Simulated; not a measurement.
Consider a (111) superlattice of 13 double layers of AlAs and 5 of InAs (both in the zinc blende type), in-plane lattice that of AlAs; the cell holds Al13As18In5.

Values marked by level come from PBE (plane waves to 420 eV, PAW); HSE06 (plane waves to 420 eV, PAW); HSE06 with spin-orbit coupling (plane waves to 420 eV, PAW). Geometries and values that name no level are of the first. Values not marked SOC have no spin–orbit coupling; PBE gaps are too small against experiment. Its k-point mesh 9×9×1, Fermi–Dirac width 0.01 eV. HSE06 ran on meshes of its own (6×6×1); its edges and gaps are taken over the mesh and over extra points off it, mostly where PBE has its edges.

Task: Predict its period and gap.

Result: 
```
Item                                                                                                                        Result
------------------------------------------------------------------------  --------------------------------------------------------
period                                                                                                                     61.66 Å
in-plane lattice vector                                                                                                    4.051 Å
strain of bulk InAs held on this lattice, in plane and along the normal                                      -7.40 %, then +4.67 %
PBE gap of the superlattice over the mesh and listed points off it        under 0.05 eV, a closing that PBE's small gaps can cause
HSE06 gap of the superlattice over the mesh and listed points off it                                                       0.63 eV
HSE06+SOC gap of the superlattice over the mesh and listed points off it                                                   0.50 eV
```
